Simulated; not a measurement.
Starting structure for Pt on the (0001) surface of wurtzite GaN (2x2 with 3 H on 4 top atoms; a constructed slab, bottom: 3 H on 4 bottom sites), one in a cell of 36 Å², started at the site 'hollow H'.

Host crystal: wurtzite GaN, with a band gap (PBE, scalar-relativistic without spin-orbit coupling).

```xyz
47
Lattice="6.4370 0.0000 0.0000 -3.2185 5.5746 0.0000 0.0000 0.0000 33.0000" Properties=species:S:1:pos:R:3 pbc="T T T"
N      1.6121     0.9274    10.7319
N      4.8248     0.9274    10.7315
N      0.0000     3.7197    10.7315
N      3.2184     3.7164    10.6575
Ga    -0.0001     1.8583    11.3569
Ga     3.2186     1.9411    11.3198
Ga    -1.6810     4.6039    11.3198
Ga     1.6809     4.6041    11.3201
N      0.0000     1.8582    13.3003
N      3.2185     1.8582    13.3003
N     -1.6092     4.6455    13.3003
N      1.6092     4.6455    13.3003
Ga     1.6092     0.9291    13.9466
Ga     4.8277     0.9291    13.9466
Ga     0.0000     3.7164    13.9466
Ga     3.2185     3.7164    13.9466
N      1.6071     0.9303    15.9103
N      4.8298     0.9281    15.9158
N      0.0018     3.7151    15.9158
N      3.2166     3.7175    15.9177
Ga     0.0022     1.8569    16.5711
Ga     3.2163     1.8573    16.5655
Ga    -1.6096     4.6478    16.5655
Ga     1.6095     4.6453    16.5782
N      0.0044     1.8557    18.5322
N      3.2140     1.8552    18.5289
N     -1.6089     4.6508    18.5289
N      1.6088     4.6457    18.5627
Ga     1.6097     0.9288    19.2310
Ga     4.8272     0.9582    19.1848
Ga    -0.0255     3.7023    19.1848
Ga     3.2438     3.7017    19.1831
N      1.6095     0.9289    21.1650
N      4.8277     0.9530    21.1682
N     -0.0208     3.7044    21.1682
N      3.2395     3.7042    21.1669
Ga     0.0237     1.8445    21.9307
Ga     3.1950     1.8447    21.9308
Ga    -1.6093     4.6725    21.9308
Ga     1.6095     4.6453    21.4380
H      1.5967     0.9364     9.7060
H      4.8403     0.9363     9.7056
H      0.0000     3.7019     9.7056
H     -0.0053     1.8613    23.4909
H      3.2239     1.8625    23.4909
H     -1.6103     4.6386    23.4909
Pt     0.0000     4.6492    24.2709
```

These are PBE (plane waves to 420 eV, PAW) values and carry that method's errors.

Slab: 47 atoms, 13.8 Å thick at the start with caps and adatoms under the adsorbate (thin: gaps and levels are the slab's own); k 4x4x1, smearing 0.01 eV, dipole-corrected; 23 atoms held, the rest relaxed; no symmetry held; spin-polarised, no spin-orbit, no U, no dispersion correction. Held atoms (counted from 1): 1, 2, 3, 4, 5, 6, 7, 8, 9, 10, 11, 12, 13, 14, 15, 16, 17, 18, 19, 20, 41, 42, 43.

### Question
Which atoms move most when this structure relaxes, how far, and what energy is gained?

### Answer
the energy falls by 3.03 eV; the adsorbate took H from the surface, giving HPt. The run ends with a moment of 0.0 μB a cell. At the end it is bonded to 3 Ga + H. In PBE it is, or lies within 0.03 eV of, the lowest of the starts that converged. Moves over a fifth of the largest (Å, atoms counted from 1):

```json
[
 {"atom": "H46", "Δx": "1.61", "Δy": "-0.71", "Δz": "0.65"},
 {"atom": "Pt47", "Δx": "0.00", "Δy": "0.81", "Δz": "-0.54"},
 {"atom": "Ga40", "Δx": "-0.11", "Δy": "0.05", "Δz": "0.39"}
]
```

Path of the relaxation:

```json
[
 {"step": "1", "E − E_final (eV)": "3.029"},
 {"step": "3", "E − E_final (eV)": "1.864"},
 {"step": "6", "E − E_final (eV)": "1.235"},
 {"step": "8", "E − E_final (eV)": "0.382"},
 {"step": "10", "E − E_final (eV)": "0.153"},
 {"step": "12", "E − E_final (eV)": "0.067"},
 {"step": "15", "E − E_final (eV)": "0.002"},
 {"step": "17", "E − E_final (eV)": "0.000"}
]
```
